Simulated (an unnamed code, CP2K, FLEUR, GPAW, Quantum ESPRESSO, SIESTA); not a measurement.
Code comparison for YSF (P4/nmm, 6 atoms in the cell)

Self-consistent single point.

```
YSF
1.0
    3.76469     0.00000     0.00000
    0.00000     3.76469     0.00000
    0.00000     0.00000     6.81165
Y S F
2 2 2
Direct
  0.00000   0.50000   0.22723
  0.50000   0.00000   0.77277
  0.00000   0.50000   0.64557
  0.50000   0.00000   0.35443
  0.00000   0.00000   0.00000
  0.50000   0.50000   0.00000
```

Shared settings, as the unnamed code writes them: kpoints.mp_grid.grid = 6 6 4; scf.occupations.method = fixed. Potentials and cutoffs stand in the table.

```csv
code,model,pressure (GPa),largest force (eV/Å),gap on the mesh (eV),cutoff
GPAW,"LDA (Perdew-Wang 92), GPAW PAW datasets LDA (gpaw-data 1.0.1)",–,0.217,1.158,950 eV
unnamed code,"LDA (PW92), PAW files made with PBE",-5.94,0.183,1.153,default
FLEUR,"LDA (Perdew-Zunger), all-electron FLAPW (FLEUR), scalar-relativistic valence",–,0.248,1.158,Kmax 3.9 1/bohr
SIESTA,"LDA PW92, numerical atomic orbitals TZP, PseudoDojo LDA standard norm-conserving potentials (rewritten from UPF to PSML)",-7.17,0.295,1.119,grid 300 Ry
CP2K,"LDA (Pade form), GPW, DZVP-MOLOPT-SR-GTH basis, GTH-PADE potentials (GTH_POTENTIALS)",-6.16,0.122,1.157,grid 550 Ry
Quantum ESPRESSO,"LDA (PZ), GBRV 1.5 ultrasoft (LDA) pseudopotentials",-5.95,0.182,1.153,40 Ry
```

Size of the force on each atom (eV/Å): Sizes of forces hide their directions.

| code | Y1 | Y2 | S3 | S4 | F5 | F6 |
|---|---|---|---|---|---|---|
| GPAW | 0.217 | 0.217 | 0.075 | 0.075 | 0.000 | 0.000 |
| unnamed code | 0.183 | 0.183 | 0.079 | 0.079 | 0.000 | 0.000 |
| FLEUR | 0.248 | 0.248 | 0.067 | 0.067 | 0.000 | 0.000 |
| SIESTA | 0.295 | 0.295 | 0.157 | 0.157 | 0.000 | 0.000 |
| CP2K | 0.122 | 0.122 | 0.077 | 0.077 | 0.000 | 0.000 |
| Quantum ESPRESSO | 0.182 | 0.182 | 0.078 | 0.078 | 0.000 | 0.000 |

A dash marks a value that a program does not give, or that is left out as unsure.

Gaps are read on the mesh.

The spread over the programs that give each value: pressure within 1.23 GPa; largest force within 0.173 eV/Å; gap on the mesh within 0.039 eV.

SIESTA and CP2K use small atom-centred bases, whose incompleteness enters pressures, forces and empty levels differently from a plane-wave cutoff. FLEUR treats all electrons, but the usual bases taken here (sphere radii, linearisation, local orbitals, empty states) were not tested for convergence, so the values are no reference for the others. The unnamed code's pressure is given at a fixed set of plane waves, as the other plane-wave codes print theirs; with its correction for the finite basis it is -5.72 GPa (the shift of 0.22 GPa shows how far the cutoff is from converged). The pressure of GPAW is left out: its cutoff lies under the one at which its stress was checked. The same LDA comes in different parametrisations, which differ slightly. In the pressure, SIESTA (by 1.23) lies more than 1 GPa from the median of the plane-wave programs. In the force vectors, SIESTA (by 0.112) lies more than 0.08 eV/Å from the median of the plane-wave programs.

The starting cell comes from a database of computed structures (which also holds hypothetical and non-ambient phases and stackings), without a prior relaxation at this level. Its lattice was rescaled by a random factor within 2.5 % of one.

Keys are those of the unnamed code.
